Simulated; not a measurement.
The structure below was relaxed with PBE-D3(BJ), PAW, 420 eV (no SOC), at pressure 0.7 GPa.

```
CELL_PARAMETERS angstrom
      2.46361     0.00000     0.00000
     -1.23181     2.13355     0.00000
      0.00000     0.00000     6.60817
ATOMIC_POSITIONS crystal
  C  0.00000 0.00000 0.25000
  C  0.00000 0.00000 0.75000
  C  0.33333 0.66667 0.25000
  C  0.66667 0.33333 0.75000
```

### Question
Find the space group and the Wyckoff positions.

### Answer
Space group P6₃/mmc (No. 194); a = 2.4636 Å, b = 2.4636 Å, c = 6.6082 Å, α = 90.00°, β = 90.00°, γ = 120.00°

```json
[
 {"atom": "C", "site": "2b", "symmetry": "-6m2", "x": "0.0000", "y": "0.0000", "z": "0.2500"},
 {"atom": "C", "site": "2c", "symmetry": "-6m2", "x": "0.3333", "y": "0.6667", "z": "0.2500"}
]
```

### Question
Describe the coordination.

### Answer
The crystal has 4 atoms in its conventional cell. Lattice parameters: a = 2.464 Å, b = 2.464 Å, c = 6.608 Å, α = 90.00°, β = 90.00°, γ = 120.00°. C1 is surrounded by 3 C at 1.422 Å (trigonal planar). C2 sees 3 C at 1.422 Å (trigonal planar). (Neighbours: up to the widest gap in distance over summed covalent radii, below 1.35, at either atom.)

The k-mesh was 15×15×5, Γ-centred. Load acts through the strain it causes; cell and atoms are relaxed under it. Stability against distortions was not tested. The cell was made from C in the graphite type structure (space group P6_3/mmc, No. 194; layered, stacked along the Cartesian z axis) by this change: pressure 0.7 GPa.
